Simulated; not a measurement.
A Cl-capped Si nanowire along [110], 8 atoms a period besides the caps, relaxed period 3.930 Å, atoms relaxed at each strain.

```json
[
 {"strain": "-0.015", "energy (meV a period)": "+21.6", "axial force (nN)": "-1.19"},
 {"strain": "+0.015", "energy (meV a period)": "+20.6", "axial force (nN)": "+1.10"}
]
```

The numbers are results of PBE (plane waves to 420 eV, PAW), not measurements. Mesh 1×1×8. No spin polarisation. Isolated but for its images some 11 Å away. An idealised model, cut from the bulk lattice. Only distortions within the start's symmetry and period were free. Buckling under compression is shut out by symmetry and the short period. Energies are free energies at a Fermi–Dirac width of 0.02 eV, from the unstrained cell.

Largest distance between nuclei across the axis 9.8 Å.

### Question
Work out the axial stiffness dF/dε in two ways, and what it means for a modulus.

### Answer
From the forces: (+1.10 − (-1.19))/0.030 = 76.3 nN. From the energies: (E₊ + E₋)/(ε² c) = 0.0422 eV/(0.015² × 3.930 Å) = 47.72 eV/Å = 76.5 nN. The two agree to within 1 %. A modulus needs an area, which is a convention at this size: a disc as wide as the nuclei (9.8 Å) gives 101 GPa, one 2.5 Å wider 64 GPa.
